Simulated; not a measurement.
## MgAl$_{2}$C$_{2}$ (space group P-3m1, No. 164; a cell from a computed database, its experimental status unchecked)

```
MgAl2C2
1.0
    3.39114     0.00000     0.00000
   -1.69557     2.93681     0.00000
    0.00000     0.00000     5.82509
Mg Al C
1 2 2
Direct
  0.00000   0.00000   0.00000
  0.66667   0.33333   0.35006
  0.33333   0.66667   0.64994
  0.33333   0.66667   0.27011
  0.66667   0.33333   0.72989
```

All numbers come from plane-wave PAW DFT at the PBE level (unnamed code 420 eV), no spin-orbit coupling. Γ-centred 11×11×6 mesh, Fermi–Dirac width 0.05 eV.

The volume per atom is 11.60 Å³ and the density comes out as 2.93 g/cm³. The band gap is 1.72 eV, indirect, K–Γ (75 % along) → k = (0, 0.455, -1/3) in the run's primitive reciprocal basis and the total energy comes out as -700.200 eV/atom (σ→0; compares only within this code and set-up).

Stability against distortions was not tested.
